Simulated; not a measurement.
The parent structure is InAs in the zinc blende structure (space group F-43m, No. 216; a = 6.0869 Å). Axes: x, y, z lie along the cube axes.

Now apply this change: 0.5 GPa uniaxial compression along z; all other stress components relax to zero.

Levels (PAW): PBEsol (420 eV, no spin-orbit coupling); r2SCAN (500 eV, without spin-orbit coupling); HSE06 (420 eV, no spin-orbit coupling); PBEsol+SOC (420 eV, with spin-orbit coupling); HSE06+SOC (420 eV, spin-orbit coupling included).

One geometry, relaxed with PBEsol, under each level:

Notes on the quantities. band gap: under PBEsol, with and without spin-orbit coupling, the bands are inverted at Γ (the s-like level lies below the p-like valence-band top), so the small gap there is a strain splitting of p-like levels, not the usual s–p gap. Without spin-orbit coupling these p-like levels cross close to Γ along x and y, between the sampled k-points, so PBEsol's 0.05 eV is the separation at Γ and not a true band gap.

The valence-band top lists the three highest levels at Γ (Kramers pairs under SOC), from the VBM.

```json
[
 {"level": "PBEsol", "band gap": "0.05 eV", "lowest conduction level above the VBM at special points": "Γ 0.05 eV; N 0.84 eV; M 1.43 eV; X 1.50 eV", "valence-band top at Γ": "–", "pressure": "1.6 kbar"},
 {"level": "r2SCAN", "band gap": "0.11 eV", "lowest conduction level above the VBM at special points": "Γ 0.11 eV; N 1.23 eV; M 1.76 eV; X 1.84 eV", "valence-band top at Γ": "–", "pressure": "8.1 kbar"},
 {"level": "HSE06", "band gap": "0.39 eV", "lowest conduction level above the VBM at special points": "Γ 0.39 eV; N 1.55 eV; M 2.04 eV", "valence-band top at Γ": "–", "pressure": "–"},
 {"level": "PBEsol+SOC", "band gap": "under 0.05 eV", "lowest conduction level above the VBM at special points": "Γ 0.05 eV; N 0.75 eV; M 1.34 eV; X 1.41 eV", "valence-band top at Γ": "0.00, -0.33, -0.46 eV", "pressure": "1.1 kbar"},
 {"level": "HSE06+SOC", "band gap": "___", "lowest conduction level above the VBM at special points": "___", "valence-band top at Γ": "___", "pressure": "–"}
]
```

Task: Give the withheld HSE06+SOC results.

Result: 
- HSE06+SOC, band gap: 0.29 eV
- HSE06+SOC, lowest conduction level above the VBM at special points: Γ 0.29 eV; N 1.44 eV; M 1.93 eV
- HSE06+SOC, valence-band top at Γ: 0.00, -0.05, -0.42 eV

The other levels were not relaxed again; they use the same geometry. The hybrid gap comes from the SCF mesh plus the semilocal run's edge points and a few special points and is an upper bound. Differences between runs with and without spin-orbit coupling are approximate. Relaxations keep the symmetry that start and load share; stability was not tested. Whether a small gap is open or closed can change with the level of theory. Labels are those of the standard path for the cell's own space group.
